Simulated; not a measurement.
## Σ33 (554) [1-10] symmetric tilt, annealed from start 2, in Al (fcc)

Prepared with Mendelev's EAM (Al_mm.eam.fs) run with LAMMPS: 40 ps at 600 K, cooling over 40 ps and minimisation with the cell free along the normal, at the potential's lattice parameter; then scaled to the PBE one. Geometry as solved with the unnamed code with PBE, support functions at accuracy medium on the grid of 420 eV.

```xyz
612
Lattice="23.22 0.00 0.00 0.00 17.15 0.00 0.00 0.00 26.03" Properties=species:S:1:pos:R:3 pbc="T T T"
Al     0.77     1.45     1.44
Al     3.25     0.02     1.50
Al     1.74     0.02     3.89
Al     0.27     0.02     6.74
Al     5.74     1.45     1.47
Al     4.21     1.45     3.87
Al     2.67     1.45     6.30
Al     1.13     1.45     8.97
Al     0.02     1.45    13.02
Al     8.24     0.02     1.42
Al     6.70     0.02     3.80
Al     5.17     0.02     6.22
Al     3.59     0.02     8.66
Al     1.97     0.02    11.22
Al    10.73     1.45     1.30
Al     9.23     1.45     3.71
Al     7.68     1.45     6.11
Al     6.10     1.45     8.53
Al     4.54     1.45    10.99
Al     2.98     1.45    13.37
Al    13.20     0.02     1.11
Al    11.75     0.02     3.59
Al    10.24     0.02     5.99
Al     8.63     0.02     8.40
Al     7.03     0.02    10.84
Al     5.50     0.02    13.38
Al    15.98     2.88     1.56
Al    14.25     1.45     3.41
Al    12.81     1.45     5.86
Al    11.17     1.45     8.26
Al     9.55     1.45    10.69
Al     7.95     1.45    13.12
Al    18.89     0.02     1.89
Al    17.07     1.45     3.66
Al    15.46     0.02     5.69
Al    13.72     0.02     8.13
Al    12.08     0.02    10.54
Al    10.49     0.02    12.95
Al    20.83     1.45    26.17
Al    19.87     1.45     4.01
Al    18.08     1.45     6.13
Al    16.22     1.45     8.16
Al    14.59     1.45    10.46
Al    13.03     1.45    12.86
Al    21.73     0.02     2.32
Al    20.69     0.02     6.21
Al    18.89     0.02     8.36
Al    17.12     0.02    10.49
Al    15.46     0.02    12.77
Al    22.64     1.45     4.52
Al    21.52     1.45     8.44
Al    19.77     1.45    10.62
Al    18.01     1.45    12.78
Al    22.38     0.02    10.70
Al    20.61     0.02    12.90
Al     0.77     4.30     1.44
Al     3.25     2.88     1.50
Al     1.74     2.88     3.89
Al     0.27     2.88     6.74
Al     5.74     4.31     1.47
Al     4.21     4.30     3.87
Al     2.67     4.30     6.30
Al     1.13     4.30     8.97
Al     0.02     4.30    13.02
Al     8.24     2.88     1.42
Al     6.70     2.88     3.80
Al     5.17     2.88     6.22
Al     3.59     2.88     8.66
Al     1.97     2.88    11.22
Al    10.73     4.30     1.30
Al     9.23     4.30     3.71
Al     7.68     4.30     6.11
Al     6.10     4.30     8.53
Al     4.54     4.30    10.99
Al     2.98     4.30    13.37
Al    13.20     2.88     1.11
Al    11.75     2.88     3.59
Al    10.24     2.88     5.99
Al     8.63     2.88     8.40
Al     7.03     2.88    10.84
Al     5.50     2.88    13.38
Al    15.98     5.73     1.56
Al    14.25     4.30     3.41
Al    12.81     4.30     5.86
Al    11.17     4.30     8.26
Al     9.55     4.30    10.69
Al     7.95     4.30    13.12
Al    18.89     2.88     1.89
Al    17.07     4.30     3.66
Al    15.46     2.88     5.69
Al    13.72     2.88     8.13
Al    12.08     2.88    10.54
Al    10.49     2.88    12.95
Al    20.83     4.30    26.17
Al    19.87     4.30     4.01
Al    18.08     4.31     6.13
Al    16.22     4.31     8.16
Al    14.59     4.31    10.46
Al    13.03     4.30    12.86
Al    21.73     2.88     2.32
Al    20.69     2.88     6.21
Al    18.89     2.88     8.36
Al    17.12     2.88    10.49
Al    15.46     2.88    12.77
Al    22.64     4.30     4.52
Al    21.52     4.31     8.44
Al    19.77     4.31    10.62
Al    18.01     4.31    12.78
Al    22.38     2.88    10.70
Al    20.61     2.88    12.90
Al     0.77     7.16     1.44
Al     3.25     5.73     1.50
Al     1.74     5.73     3.89
Al     0.27     5.73     6.74
Al     5.74     7.16     1.47
Al     4.21     7.16     3.87
Al     2.67     7.16     6.30
Al     1.13     7.16     8.97
Al     0.02     7.16    13.02
Al     8.24     5.73     1.42
Al     6.70     5.73     3.80
Al     5.17     5.73     6.22
Al     3.59     5.73     8.66
Al     1.97     5.73    11.22
Al    10.73     7.16     1.30
Al     9.23     7.16     3.71
Al     7.68     7.16     6.11
Al     6.10     7.16     8.53
Al     4.54     7.16    10.99
Al     2.98     7.16    13.37
Al    13.20     5.73     1.11
Al    11.75     5.73     3.59
Al    10.24     5.73     5.99
Al     8.63     5.73     8.40
Al     7.03     5.73    10.84
Al     5.50     5.73    13.38
Al    15.98     8.59     1.56
Al    14.25     7.16     3.41
Al    12.81     7.16     5.86
Al    11.17     7.16     8.26
Al     9.55     7.16    10.69
Al     7.95     7.16    13.12
Al    18.89     5.73     1.89
Al    17.07     7.16     3.66
Al    15.46     5.73     5.69
Al    13.72     5.73     8.13
Al    12.08     5.73    10.54
Al    10.49     5.73    12.95
Al    20.83     7.16    26.17
Al    19.87     7.16     4.01
Al    18.08     7.16     6.13
Al    16.23     7.16     8.16
Al    14.59     7.16    10.46
Al    13.03     7.16    12.86
Al    21.73     5.73     2.32
Al    20.69     5.73     6.21
Al    18.89     5.74     8.36
Al    17.12     5.73    10.49
Al    15.46     5.73    12.77
Al    22.64     7.16     4.52
Al    21.52     7.16     8.44
Al    19.77     7.16    10.62
Al    18.01     7.16    12.78
Al    22.38     5.73    10.70
Al    20.61     5.73    12.90
Al     0.77    10.02     1.44
Al     3.25     8.59     1.50
Al     1.74     8.59     3.89
Al     0.27     8.59     6.74
Al     5.74    10.02     1.47
Al     4.21    10.02     3.87
Al     2.67    10.02     6.30
Al     1.13    10.02     8.97
Al     0.02    10.02    13.02
Al     8.24     8.59     1.42
Al     6.70     8.59     3.80
Al     5.17     8.59     6.22
Al     3.59     8.59     8.66
Al     1.97     8.59    11.22
Al    10.73    10.02     1.30
Al     9.23    10.02     3.71
Al     7.68    10.02     6.11
Al     6.10    10.02     8.53
Al     4.54    10.02    10.99
Al     2.98    10.02    13.37
Al    13.20     8.59     1.11
Al    11.75     8.59     3.59
Al    10.24     8.59     5.99
Al     8.63     8.59     8.40
Al     7.03     8.59    10.84
Al     5.50     8.59    13.38
Al    15.98    11.45     1.56
Al    14.25    10.02     3.41
Al    12.81    10.02     5.86
Al    11.17    10.02     8.26
Al     9.55    10.02    10.69
Al     7.95    10.02    13.12
Al    18.89     8.59     1.89
Al    17.07    10.02     3.66
Al    15.46     8.59     5.69
Al    13.72     8.59     8.13
Al    12.08     8.59    10.54
Al    10.49     8.59    12.95
Al    20.83    10.02    26.17
Al    19.87    10.02     4.01
Al    18.08    10.02     6.13
Al    16.23    10.02     8.16
Al    14.59    10.02    10.46
Al    13.03    10.02    12.86
Al    21.73     8.59     2.32
Al    20.69     8.59     6.21
Al    18.89     8.59     8.36
Al    17.12     8.59    10.49
Al    15.46     8.59    12.77
Al    22.64    10.02     4.52
Al    21.52    10.02     8.44
Al    19.77    10.02    10.62
Al    18.01    10.02    12.78
Al    22.38     8.59    10.70
Al    20.61     8.59    12.90
Al     0.77    12.88     1.44
Al     3.25    11.45     1.50
Al     1.74    11.45     3.89
Al     0.27    11.45     6.74
Al     5.74    12.88     1.47
Al     4.21    12.88     3.87
Al     2.67    12.88     6.30
Al     1.13    12.88     8.97
Al     0.02    12.88    13.02
Al     8.24    11.45     1.42
Al     6.70    11.45     3.80
Al     5.17    11.45     6.22
Al     3.59    11.45     8.66
Al     1.97    11.45    11.22
Al    10.73    12.88     1.30
Al     9.23    12.88     3.71
Al     7.68    12.88     6.11
Al     6.10    12.88     8.53
Al     4.54    12.88    10.99
Al     2.98    12.88    13.37
Al    13.20    11.45     1.11
Al    11.75    11.45     3.59
Al    10.24    11.45     5.99
Al     8.63    11.45     8.40
Al     7.03    11.45    10.84
Al     5.50    11.45    13.38
Al    15.98    14.31     1.56
Al    14.25    12.88     3.41
Al    12.81    12.88     5.86
Al    11.17    12.88     8.26
Al     9.55    12.88    10.69
Al     7.95    12.88    13.12
Al    18.89    11.45     1.89
Al    17.07    12.88     3.66
Al    15.46    11.45     5.69
Al    13.72    11.45     8.13
Al    12.08    11.45    10.54
Al    10.49    11.45    12.95
Al    20.83    12.88    26.17
Al    19.87    12.88     4.01
Al    18.08    12.88     6.13
Al    16.23    12.88     8.16
Al    14.59    12.88    10.46
Al    13.03    12.88    12.86
Al    21.73    11.45     2.32
Al    20.69    11.45     6.21
Al    18.89    11.45     8.36
Al    17.12    11.45    10.49
Al    15.46    11.45    12.77
Al    22.64    12.88     4.52
Al    21.52    12.88     8.44
Al    19.77    12.88    10.62
Al    18.01    12.88    12.78
Al    22.38    11.45    10.70
Al    20.61    11.45    12.90
Al     0.77    15.73     1.44
Al     3.25    14.31     1.50
Al     1.74    14.31     3.89
Al     0.27    14.31     6.74
Al     5.74    15.74     1.47
Al     4.21    15.74     3.87
Al     2.67    15.74     6.30
Al     1.13    15.74     8.97
Al     0.02    15.74    13.02
Al     8.24    14.31     1.42
Al     6.70    14.31     3.80
Al     5.17    14.31     6.22
Al     3.59    14.31     8.66
Al     1.97    14.31    11.22
Al    10.73    15.74     1.30
Al     9.23    15.74     3.71
Al     7.68    15.74     6.11
Al     6.10    15.74     8.53
Al     4.54    15.74    10.99
Al     2.98    15.74    13.37
Al    13.20    14.31     1.11
Al    11.75    14.31     3.59
Al    10.24    14.31     5.99
Al     8.63    14.31     8.40
Al     7.03    14.31    10.84
Al     5.50    14.31    13.38
Al    15.98     0.02     1.56
Al    14.25    15.74     3.41
Al    12.81    15.74     5.86
Al    11.17    15.74     8.26
Al     9.55    15.74    10.69
Al     7.95    15.74    13.12
Al    18.89    14.31     1.88
Al    17.07    15.73     3.66
Al    15.46    14.31     5.69
Al    13.72    14.31     8.13
Al    12.08    14.31    10.54
Al    10.49    14.31    12.95
Al    20.83    15.74    26.17
Al    19.87    15.74     4.01
Al    18.08    15.74     6.13
Al    16.22    15.74     8.16
Al    14.59    15.74    10.46
Al    13.03    15.74    12.86
Al    21.73    14.31     2.32
Al    20.69    14.31     6.21
Al    18.89    14.31     8.36
Al    17.12    14.31    10.49
Al    15.46    14.31    12.77
Al    22.64    15.74     4.52
Al    21.52    15.74     8.44
Al    19.77    15.74    10.62
Al    18.01    15.74    12.78
Al    22.38    14.31    10.70
Al    20.61    14.31    12.90
Al     2.28     1.45    25.11
Al     4.79     0.02    25.14
Al     3.17     0.02    22.76
Al     1.66     0.02    20.31
Al     7.29     1.45    25.12
Al     5.67     1.45    22.80
Al     4.13     1.45    20.43
Al     2.69     1.45    18.00
Al     1.30     1.45    15.55
Al     9.74     0.02    25.04
Al     8.20     0.02    22.76
Al     6.59     0.02    20.49
Al     5.12     0.02    18.12
Al     3.80     0.02    15.70
Al    12.15     1.45    24.83
Al    11.01     2.88    22.48
Al     9.08     1.45    20.45
Al     7.82     2.88    18.02
Al     6.37     1.45    15.83
Al    13.95     0.02    23.21
Al    13.06     1.45    21.00
Al    10.11     1.45    17.47
Al     8.89     0.02    15.35
Al    14.98     1.45    25.39
Al    15.80     1.45    21.55
Al    11.32     2.88    19.48
Al    11.52     1.45    15.17
Al    17.78     1.45    25.87
Al    16.81     0.02    23.68
Al    14.84     0.02    19.27
Al    12.99     1.45    17.57
Al    19.58     2.87    24.19
Al    18.71     1.45    21.94
Al    17.45     4.30    19.44
Al    15.85     1.45    17.07
Al    14.05     2.88    15.25
Al    22.96     0.02    24.97
Al    21.44     0.02    22.29
Al    19.94     0.02    19.83
Al    18.51     0.02    17.33
Al    17.01     0.02    15.00
Al     0.66     1.45    22.65
Al    22.43     1.45    20.08
Al    21.00     1.45    17.59
Al    19.56     1.45    15.13
Al     0.24     0.02    17.81
Al    22.07     0.02    15.29
Al     2.28     4.31    25.11
Al     4.79     2.88    25.14
Al     3.17     2.88    22.76
Al     1.66     2.88    20.31
Al     7.29     4.31    25.12
Al     5.67     4.31    22.80
Al     4.13     4.30    20.43
Al     2.69     4.31    18.00
Al     1.30     4.30    15.55
Al     9.74     2.88    25.04
Al     8.20     2.88    22.76
Al     6.59     2.88    20.49
Al     5.12     2.88    18.13
Al     3.80     2.88    15.70
Al    12.15     4.30    24.83
Al    11.01     5.73    22.48
Al     9.08     4.31    20.45
Al     7.82     5.73    18.02
Al     6.37     4.30    15.83
Al    13.96     2.88    23.21
Al    13.06     4.30    21.00
Al    10.11     4.31    17.47
Al     8.89     2.88    15.35
Al    14.98     4.30    25.39
Al    15.80     4.30    21.55
Al    11.32     5.73    19.48
Al    11.52     4.30    15.17
Al    17.78     4.30    25.87
Al    16.81     2.88    23.68
Al    14.84     2.88    19.27
Al    12.99     4.31    17.57
Al    19.58     5.73    24.19
Al    18.71     4.30    21.94
Al    17.45     7.16    19.44
Al    15.85     4.30    17.07
Al    14.05     5.73    15.25
Al    22.96     2.88    24.97
Al    21.44     2.88    22.29
Al    19.94     2.88    19.83
Al    18.51     2.88    17.33
Al    17.01     2.88    15.00
Al     0.66     4.30    22.65
Al    22.43     4.31    20.08
Al    21.00     4.30    17.59
Al    19.56     4.30    15.13
Al     0.24     2.88    17.81
Al    22.07     2.88    15.29
Al     2.28     7.16    25.11
Al     4.79     5.73    25.14
Al     3.17     5.73    22.76
Al     1.66     5.73    20.31
Al     7.29     7.16    25.12
Al     5.67     7.16    22.80
Al     4.13     7.16    20.43
Al     2.69     7.16    18.00
Al     1.30     7.16    15.55
Al     9.74     5.73    25.04
Al     8.20     5.73    22.76
Al     6.59     5.73    20.49
Al     5.12     5.73    18.12
Al     3.80     5.73    15.70
Al    12.15     7.16    24.83
Al    11.01     8.59    22.48
Al     9.08     7.16    20.45
Al     7.82     8.59    18.02
Al     6.37     7.16    15.83
Al    13.96     5.73    23.21
Al    13.06     7.16    21.00
Al    10.11     7.16    17.47
Al     8.89     5.73    15.35
Al    14.98     7.16    25.39
Al    15.80     7.16    21.55
Al    11.32     8.59    19.48
Al    11.52     7.16    15.17
Al    17.78     7.16    25.87
Al    16.81     5.73    23.68
Al    14.84     5.73    19.27
Al    12.99     7.16    17.57
Al    19.58     8.59    24.19
Al    18.71     7.16    21.94
Al    17.45    10.02    19.44
Al    15.85     7.16    17.07
Al    14.05     8.59    15.25
Al    22.96     5.73    24.97
Al    21.44     5.73    22.29
Al    19.94     5.73    19.83
Al    18.51     5.73    17.33
Al    17.01     5.73    15.00
Al     0.66     7.16    22.65
Al    22.43     7.16    20.08
Al    21.00     7.16    17.59
Al    19.56     7.16    15.13
Al     0.24     5.73    17.81
Al    22.07     5.73    15.29
Al     2.28    10.02    25.11
Al     4.79     8.59    25.14
Al     3.17     8.59    22.76
Al     1.66     8.59    20.31
Al     7.29    10.02    25.12
Al     5.67    10.02    22.80
Al     4.13    10.02    20.43
Al     2.69    10.02    18.00
Al     1.30    10.02    15.55
Al     9.74     8.59    25.04
Al     8.20     8.59    22.76
Al     6.59     8.59    20.49
Al     5.12     8.59    18.12
Al     3.80     8.59    15.70
Al    12.15    10.02    24.83
Al    11.01    11.45    22.48
Al     9.08    10.02    20.45
Al     7.82    11.45    18.02
Al     6.37    10.02    15.83
Al    13.96     8.59    23.21
Al    13.06    10.02    21.00
Al    10.11    10.02    17.47
Al     8.89     8.59    15.35
Al    14.98    10.02    25.39
Al    15.80    10.02    21.55
Al    11.32    11.45    19.48
Al    11.52    10.02    15.17
Al    17.78    10.02    25.87
Al    16.81     8.59    23.68
Al    14.84     8.59    19.27
Al    12.99    10.02    17.57
Al    19.58    11.45    24.19
Al    18.71    10.02    21.94
Al    17.45    12.88    19.44
Al    15.85    10.02    17.07
Al    14.05    11.45    15.25
Al    22.96     8.59    24.97
Al    21.44     8.59    22.29
Al    19.94     8.59    19.83
Al    18.51     8.59    17.33
Al    17.01     8.59    15.00
Al     0.66    10.02    22.65
Al    22.43    10.02    20.08
Al    21.00    10.02    17.59
Al    19.56    10.02    15.13
Al     0.24     8.59    17.81
Al    22.07     8.59    15.29
Al     2.28    12.88    25.11
Al     4.79    11.45    25.14
Al     3.17    11.45    22.76
Al     1.66    11.45    20.31
Al     7.29    12.88    25.12
Al     5.67    12.88    22.80
Al     4.13    12.88    20.43
Al     2.69    12.88    18.00
Al     1.30    12.88    15.55
Al     9.74    11.45    25.04
Al     8.20    11.45    22.76
Al     6.59    11.45    20.49
Al     5.12    11.45    18.12
Al     3.80    11.45    15.70
Al    12.15    12.88    24.83
Al    11.01    14.31    22.48
Al     9.08    12.88    20.45
Al     7.82    14.31    18.02
Al     6.37    12.88    15.83
Al    13.96    11.45    23.21
Al    13.06    12.88    21.00
Al    10.11    12.88    17.47
Al     8.89    11.45    15.35
Al    14.98    12.88    25.39
Al    15.80    12.88    21.55
Al    11.32    14.31    19.48
Al    11.52    12.88    15.17
Al    17.78    12.88    25.87
Al    16.81    11.45    23.68
Al    14.84    11.45    19.27
Al    12.99    12.88    17.57
Al    19.58    14.31    24.19
Al    18.71    12.88    21.94
Al    17.45    15.74    19.44
Al    15.85    12.88    17.07
Al    14.05    14.31    15.25
Al    22.96    11.45    24.97
Al    21.44    11.45    22.29
Al    19.94    11.45    19.83
Al    18.51    11.45    17.33
Al    17.01    11.45    15.00
Al     0.66    12.88    22.65
Al    22.43    12.88    20.08
Al    21.00    12.88    17.59
Al    19.56    12.88    15.13
Al     0.24    11.45    17.81
Al    22.07    11.45    15.29
Al     2.28    15.74    25.11
Al     4.79    14.31    25.14
Al     3.17    14.31    22.76
Al     1.66    14.31    20.31
Al     7.29    15.74    25.12
Al     5.67    15.74    22.80
Al     4.13    15.74    20.43
Al     2.69    15.74    18.00
Al     1.30    15.74    15.55
Al     9.74    14.31    25.04
Al     8.20    14.31    22.76
Al     6.59    14.31    20.49
Al     5.12    14.31    18.12
Al     3.80    14.31    15.70
Al    12.15    15.74    24.83
Al    11.01     0.02    22.48
Al     9.08    15.74    20.45
Al     7.82     0.02    18.02
Al     6.37    15.74    15.83
Al    13.96    14.31    23.21
Al    13.06    15.74    21.00
Al    10.11    15.74    17.47
Al     8.89    14.31    15.35
Al    14.98    15.74    25.39
Al    15.80    15.73    21.55
Al    11.32     0.02    19.48
Al    11.52    15.74    15.17
Al    17.78    15.74    25.87
Al    16.81    14.31    23.68
Al    14.84    14.31    19.27
Al    12.99    15.74    17.57
Al    19.58     0.02    24.19
Al    18.71    15.74    21.94
Al    17.45     1.45    19.44
Al    15.85    15.74    17.07
Al    14.05     0.02    15.25
Al    22.96    14.31    24.97
Al    21.44    14.31    22.29
Al    19.94    14.31    19.83
Al    18.51    14.31    17.33
Al    17.01    14.31    15.00
Al     0.66    15.74    22.65
Al    22.43    15.74    20.08
Al    21.00    15.74    17.59
Al    19.56    15.74    15.13
Al     0.24    14.31    17.81
Al    22.07    14.31    15.29
```
